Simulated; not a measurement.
ZnInGaO4 under a change: uniaxial strain ε_yy = +1.02 %

Start from ZnInGaO4 (space group R3m, No. 160).

```
CELL_PARAMETERS angstrom
      1.67799     0.96879     8.70467
     -1.67799     0.96879     8.70467
      0.00000    -1.93758     8.70467
ATOMIC_POSITIONS crystal
  In 0.99692 0.99692 0.99692
  Ga 0.21295 0.21295 0.21295
  Zn 0.78119 0.78119 0.78119
  O  0.13648 0.13648 0.13648
  O  0.87897 0.87897 0.87897
  O  0.28877 0.28877 0.28877
  O  0.70472 0.70472 0.70472
```

Cartesian axes are those of the cell as printed.

The change: the cell is stretched by 1.02 % along y with no lateral relaxation, atoms relaxed at fixed cell.

Computed with an electronic-structure code, PBE, PAW, cutoff 420 eV, no SOC, earlier PAW set. Settings: 11×11×11 k-points, 0.05 eV Fermi–Dirac smearing.

The volume per atom increases by 0.12 Å³ (12.13 Å³ → 12.25 Å³) and the space group goes from R3m (No. 160) to Cm (No. 8). The shortest interatomic distance increases by 0.008 Å to 1.946 Å and the energy rises by 0.9 meV/atom. The pressure (mean of the normal stresses, compression positive) goes from zero to -1.54 GPa and the band gap falls by 0.04 eV to 1.07 eV. The gap character remains direct at Γ and the electron mass goes from 0.17 mₑ along c, 0.19 mₑ across (at Γ) to 0.17 mₑ along z, 0.18 mₑ across (at Γ). The valence-band top at Γ (three highest levels, from the VBM) becomes 0.00, -0.03, -0.48 eV (base: 0.00, 0.00, -0.48 eV) and the stress (xx, yy, zz, yz, xz, xy; compression positive) comes out as (-1.19, -2.31, -1.12, -0.10, 0.00, 0.00) GPa.

Effective masses come from finite differences of ±0.01 Å⁻¹. No phonon test of stability was made. k-point labels follow each cell's own Brillouin zone.
